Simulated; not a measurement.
For rock-salt LaN, LDA (plane waves, PAW) gives:

| Item | Value |
|---|---|
| lattice parameter a | 5.216 Å |
| band gap | 0.00 eV |

Problem. What does r²SCAN+rVV10 (PAW) give for the same quantities?

Solution. 
- lattice constant a: 5.289 Å (rises by 1.4 %)
- band gap: 0.12 eV (grows by 0.12 eV)

Changes are worked out from the printed values.

Unless a cell is named, each level is at its own relaxed cell (LDA 17.73, r²SCAN+rVV10 18.49 Å³/atom).

Spin–orbit coupling is included only where a level's name says +SOC; with heavier elements it mostly lowers gaps and can invert bands. A gap of zero means that the bands touch or overlap. Density-functional gaps are differences of (generalised) Kohn–Sham levels.

The program's density-functional and Hartree–Fock values are scalar-relativistic unless marked +SOC, with PAW data made under PBE.
